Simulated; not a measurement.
**Pressure series in ZnNi3N**

The reference is ZnNi3N in the anti-perovskite structure (space group Pm-3m, No. 221; a = 3.7103 Å; non-magnetic; a cell from a computed database, its experimental status unchecked).

Cell and atoms are relaxed at each pressure.

The values are results of PBEsol (PAW, no spin-orbit coupling), not measurements.

```
P (GPa)  V (Å³/atom)
-------  -----------
-1.99         10.309
-0.99         10.261
0.30          10.201
0.70          10.183
1.50          10.147
3.00          10.082
5.00           9.998
7.48           9.900
9.98           9.806
```

Fit a third-order Birch–Murnaghan equation of state.

Least squares on P(V) = (3B₀/2)[(V₀/V)^(7/3) − (V₀/V)^(5/3)]·[1 + (3/4)(B₀′ − 4)((V₀/V)^(2/3) − 1)] gives V₀ = 10.21 Å³/atom, B₀ = 222 GPa and B₀′ = 4.7.

Load acts through the strain it causes; cell and atoms are relaxed under it. Whether these cells are dynamically stable was not tested. Competing high-pressure phases were not computed. Starting moments died away, wholly or in part, for the base; another magnetic solution may exist. The final runs are not spin-polarised. An odd electron count without spin: ZnNi3N.
